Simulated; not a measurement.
Output of an unnamed-code run (abridged):

```
WARN basis.ecutwfc = 420 eV, the default
WARN dft: RAYON_NUM_THREADS=1 ignored (pool sized by the plan → 1); use --threads N
Pseudopotentials: kind: paw
Pseudopotential: Ag, paw, valence charge 19
Pseudopotential: Ga, paw, valence charge 13
Pseudopotential: Se, paw, valence charge 16
Crystal: 8 atoms, lattice volume = 195.378 Å³
Basis set: ecut = 420 eV, 3827 PW (Γ), exchange–correlation on 96×96×96 points (8 copies of the dense FFT grid, shifted against one another)
Bands: 77, of which v1, the nominal top of the filled ones, is band 64 counted from 1 (63 counted from 0)
Symmetry: 8 space group operations
Space group: I-42d (ITA 122), of the structure as read, at distance tolerance 5.8e-5 Å
k-points: 13 of 64 (time reversal used)
Initial density: superposition of atomic densities (neutral atoms: chi_scale 0, normalization atom), corrected by the library's trained network
Initial wavefunctions: pseudopotential atomic-orbital guess
Eigensolver: davidson
Functional: x = pbe(κ = 0.804, μ = 0.2195149727645171), c = pbe(β = 0.06672455060314922)
SCF iter   1: F=—  HF=-44626.913544 eV  |F-HF|=—  |Δ(HF+E_count)|=         —  Δρ=6.56e-4  dr2=7.26e-4  ethr=1.77e-3  ⟨swp⟩=5.5  Hψ=3256  notcnv=0  defer=9
all-band conjugate gradients solve this SCF's bands
preconditioner: auto → Resta (q_TF=auto, 2.543 Å⁻¹)
SCF iter   2: F=—  HF=-44626.917099 eV  |F-HF|=—  |Δ(HF+E_count)|=   3.56e-3  Δρ=4.17e-4  dr2=2.70e-4  ethr=5.67e-7  ⟨swp⟩=3.0  Hψ=2254  notcnv=0  defer=14
SCF iter   3: F=—  HF=-44626.917197 eV  |F-HF|=—  |Δ(HF+E_count)|=   9.77e-5  Δρ=1.31e-4  dr2=2.29e-5  ethr=2.11e-7  ⟨swp⟩=2.0  Hψ=1375  notcnv=0  defer=14
SCF iter   4: F=—  HF=-44626.917241 eV  |F-HF|=—  |Δ(HF+E_count)|=   4.43e-5  Δρ=4.61e-5  dr2=2.76e-6  ethr=1.79e-8  ⟨swp⟩=2.2  Hψ=1453  notcnv=0  defer=14
SCF iter   5: F=—  HF=-44626.917244 eV  |F-HF|=—  |Δ(HF+E_count)|=   2.13e-6  Δρ=2.26e-5  dr2=7.09e-7  ethr=2.16e-9  ⟨swp⟩=2.0  Hψ=1373  notcnv=0  defer=14
SCF iter   6: F=—  HF=-44626.917245 eV  |F-HF|=—  |Δ(HF+E_count)|=   1.20e-6  Δρ=1.10e-5  dr2=2.04e-7  ethr=5.54e-10  ⟨swp⟩=2.0  Hψ=1706  notcnv=0  defer=14
SCF iter   7: F=-44626.917245 eV  HF=-44626.917245 eV  |F-HF|=1.57e-8  |Δ(HF+E_count)|=   7.61e-8  Δρ=3.43e-6  dr2=2.08e-8  ethr=7.81e-11  ⟨swp⟩=8.8  Hψ=4409  notcnv=0
SCF 1 converged in 7 iterations: F = -44626.917245 eV  dr2 = 2.08e-8
SCF converged after 7 iterations
Free energy (F): -44626.917245 eV
Harris-Foulkes:  -44626.917245 eV  (|F-HF|=1.57e-8)
Internal energy: -44626.917243 eV  (E = F + TS)
E sigma→0 (E₀):  -44626.917244 eV
Entropy (-TS):   -0.000002 eV (-0.000 meV/atom)
Fermi energy:    8.273412 eV
--- Per-component energies (eV) ---
  E_band       = -2419.782633
  E_kinetic    = 1763.603655
  E_local      = -20477.990100  (includes V_loc(G=0)·N_el)
  E_nonlocal   = -1366.916896
  E_hartree    = 9708.946565
  E_xc         = -923.352139
  E_vxc        = -976.673447  (∫ρ·V_xc dr)
  E_paw        = -19433.436172  (= ΣΔE_a)
  E_vpaw       = -779.695466  (= ΣTr[D̂ρ^β])
  E_aug_tail   = -0.001975  (compensation charges beyond the density's cutoff)
  E_ewald      = -13897.770180
  E_smearing   = -0.000002  (= −TS)
  E_closure    = 0.000000  (closes the sum)
  Σ components = -44626.917245   (vs F -44626.917245, Δ=0.00e0)
--- Forces (eV/Å), atoms counted from 1 ---
  atom   1  Ag     0.00000000     0.00000000     0.00000000
  atom   2  Ag     0.00000000    -0.00000000     0.00000000
  atom   3  Ga     0.00000000    -0.00000000    -0.00000000
  atom   4  Ga     0.00000000     0.00000000     0.00000000
  atom   5  Se    -0.57522036    -0.00000000     0.00000000
  atom   6  Se    -0.00000000     0.57522036    -0.00000000
  atom   7  Se     0.57522036     0.00000000     0.00000000
  atom   8  Se    -0.00000000    -0.57522036     0.00000000
  max |Σ_I F_I| component: 5.64e-18 eV/Å
--- Stress (GPa, compression-positive) ---
        3.421766      -0.000000       0.000000
       -0.000000       3.421766       0.000000
        0.000000       0.000000       3.444719
  P = ⅓ Tr σ = 3.4294 GPa (34.294 kbar)
  The stress holds the Pulay correction. Without it, at fixed plane waves, as pw.x and ABINIT print it: P = 3.3954 GPa
--- Band table (eV; the first three rows and the last of 13) ---
  k-point 0: bands = ["-82.6053", "-82.6053", "-46.1320", "-46.1312", "-46.1072", "-46.1072", "-46.1068", "-46.1068", "-39.3851", "-39.3850", "-39.3850", "-39.3850", "-39.3816", "-39.3815", "-39.3813", "-39.3813", "-39.3225", "-39.3224", "-39.3224", [...]
  k-point 1: bands = ["-82.6053", "-82.6053", "-46.1318", "-46.1313", "-46.1071", "-46.1071", "-46.1069", "-46.1069", "-39.3850", "-39.3850", "-39.3850", "-39.3850", "-39.3816", "-39.3815", "-39.3814", "-39.3814", "-39.3225", "-39.3224", "-39.3224", [...]
  k-point 2: bands = ["-82.6053", "-82.6053", "-46.1316", "-46.1316", "-46.1070", "-46.1070", "-46.1070", "-46.1070", "-39.3850", "-39.3850", "-39.3850", "-39.3850", "-39.3815", "-39.3815", "-39.3814", "-39.3814", "-39.3224", "-39.3224", "-39.3224", [...]
  k-point 12: bands = ["-82.6053", "-82.6053", "-46.1316", "-46.1316", "-46.1072", "-46.1072", "-46.1067", "-46.1067", "-39.3850", "-39.3850", "-39.3850", "-39.3850", "-39.3816", "-39.3816", "-39.3813", "-39.3813", "-39.3225", "-39.3225", [...]
```

The structure:

```
CELL_PARAMETERS angstrom
     -2.99605     2.99605     5.44150
      2.99605    -2.99605     5.44150
      2.99605     2.99605    -5.44150
ATOMIC_POSITIONS crystal
  Ag 0.00000 0.00000 0.00000
  Ag 0.75000 0.25000 0.50000
  Ga 0.50000 0.50000 0.00000
  Ga 0.25000 0.75000 0.50000
  Se 0.37500 0.41330 0.53830
  Se 0.58670 0.12500 0.96170
  Se 0.87500 0.83670 0.46170
  Se 0.16330 0.62500 0.03830
```

Problem. Reconstruct the input of this run.

Solution. Other spellings and defaults could give the same log, and not every line can be read from it. The input that was run (DFT, PBE, plane waves, default PAW files):

Unnamed-code input:
```yaml
crystal:
  lattice:
    - [-2.99605000, 2.99605000, 5.44150000]
    - [2.99605000, -2.99605000, 5.44150000]
    - [2.99605000, 2.99605000, -5.44150000]
  atoms:
    - { symbol: Ag, position_ang: [0.00000000, 0.00000000, 0.00000000] }
    - { symbol: Ag, position_ang: [0.00000000, 2.99605000, 2.72075000] }
    - { symbol: Ga, position_ang: [0.00000000, 0.00000000, 5.44150000] }
    - { symbol: Ga, position_ang: [2.99605000, 0.00000000, 2.72075000] }
    - { symbol: Se, position_ang: [1.72752243, 1.49802500, 1.36037500] }
    - { symbol: Se, position_ang: [1.49802500, 4.26457757, -1.36037500] }
    - { symbol: Se, position_ang: [1.26852757, 1.49802500, 6.80187500] }
    - { symbol: Se, position_ang: [1.49802500, -1.26852757, 4.08112500] }
kpoints:
  mp_grid: { grid: [4, 4, 4] }
hamiltonian:
  xc: pbe
  pseudopotentials: { kind: paw }
scf:
  occupations: { method: gaussian, width: 0.1 }
output:
  forces: true
  eigenvalues: true
  stress: true
```

The starting cell comes from a database of published, mostly measured structures (it also holds non-ambient and calculated ones), without a prior relaxation at this level. With a pressure of about 3 GPa the cell is away from its equilibrium volume at this level. The unnamed code's pressure includes its estimate of the finite-basis (Pulay) stress.

The unnamed code is an electronic-structure program.
